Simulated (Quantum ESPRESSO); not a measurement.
Quantum ESPRESSO 7.5, DFT, PBE, plane waves, SSSP 1.1.2 efficiency PBE: Pt(111) slab of 6 layers, 1x1, atoms displaced (Pt6), unrelaxed, 6 atoms. Basis and mesh were picked for this test and aren't claimed converged.

```json
{
  "cell": "2.77, 2.77, 20.33 Å; 90, 90, 60°",
  "distance_to_the_nearest_atom": "2.73 to 2.75 Å",
  "task": "scf",
  "k mesh": "6×6×1",
  "ecutwfc": "45 Ry",
  "ecutrho": "360 Ry",
  "occupations": "smearing",
  "smearing": "mv",
  "degauss": "0.02 Ry",
  "conv_thr": "6e-09 Ry",
  "tprnfor": "true",
  "tstress": "false",
  "k-point pools (-nk)": "8",
  "diagonalization": "david (default)",
  "k-points computed": "20",
  "bands": "58",
  "electrons": "96",
  "G-vectors of the density": "105399",
  "FFT grid": "32×32×240"
}
```

Settings of this run: mixing_mode = TF, mixing_beta = 0.4, mixing_ndim = 8; 8 ranks.

| SCF iteration | band solver's avg # of iterations (first pass) | estimated scf accuracy (Ry) |
|---|---|---|
| 1 | 3.8 | 11.09375318 |
| 2 | 1.0 | 2.15224443 |
| 3 | 2.0 | 0.50080420 |
| 4 | 1.3 | 0.13256845 |
| 5 | 3.9 | 0.12374754 |
| 6 | 1.1 | 0.05838273 |
| 7 | 2.8 | 0.04193965 |
| 8 | 1.0 | 0.03818124 |
| 9 | 1.8 | 0.03610716 |
| 10 | 1.0 | 0.03855294 |
| 11 | 5.2 | 0.00548553 |
| 12 | 4.3 | 0.00299765 |
| 13 | 6.4 | 0.00146617 |
| 14 | 9.7 | 0.00062175 |
| 15 | 4.7 | 0.00029164 |
| 16 | 2.9 | 0.00009760 |
| 17 | 3.1 | 0.00005261 |
| 18 | 2.9 | 0.00000663 |
| 19 | 2.0 | 0.00000256 |
| 20 | 2.9 | 0.00000122 |
| 21 | 2.0 | 0.00000068 |
| 22 | 1.9 | 0.00000018 |
| 23 | 1.4 | 0.00000005 |
| 24 | 1.1 | 0.00000002 |
| 25 | 1.0 | 0.00000002 |
| 26 | 1.0 | 0.00000002 |
| 27 | 1.1 | 0.00000001 |
| 28 | 1.2 | 7.8E-09 |
| 29 | 1.2 | 2.6E-09 |

It converged after 29 SCF iterations.

Task: The cycle is slow. Which setting should be changed?

Result: One answer among several that fit: mixing_mode = local-TF (14 SCF iterations), all else kept. The other changes of this size gave: mixing_mode = plain (22); mixing_beta = 0.7 (22); mixing_beta = 1 (27); mixing_beta = 0.2 (28); mixing_beta = 0.1 (39). The first change moves the result by: energy equal as printed, forces (largest component) 1.1 meV/Å. Counts are of single runs.
